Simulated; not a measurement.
We consider SnC (model structure, from the zincblende type, F-43m, No. 216), described by G0W0@HSE06 (plane waves, hard PAW, contour deformation).

The same calculation (at the PBEsol cell, 15.939 Å³/atom) with different numerical settings; throughout: k mesh 2×2×2:

| run | response cutoff (eV) | empty bands | quasiparticle gap on the mesh (eV) | quasiparticle gap at Γ (eV) | rough time |
|---|---|---|---|---|---|
| 1 | 100 | 133 | 1.103 | 1.409 | 40 core-s |
| 2 | 150 | 244 | 1.227 | 1.443 | 50 core-s |
| 3 | 200 | 376 | 1.283 | 1.449 | 100 core-s |
| 4 | 250 | 526 | 1.312 | 1.452 | 3 core-min |
| 5 | 300 | 691 | 1.330 | 1.454 | 4 core-min |
| 6 | 400 | 1064 | 1.351 | 1.459 | 9 core-min |

In the column quasiparticle gap on the mesh (eV) the first row differs from the last by -0.248 and the next to last by -0.021.

The last row is no converged limit: other settings stay fixed.

Spin–orbit coupling is not included.

Note: filled d or f shells below the valence bands can shift G0W0 gaps through exchange with them, which wasn't tested here. Note: GW on a hybrid start was not checked against another program.

A model structure was made by putting elements into a prototype or built by hand; it is no filed structure, need not be a known phase, and can be a saddle point held by its symmetry.
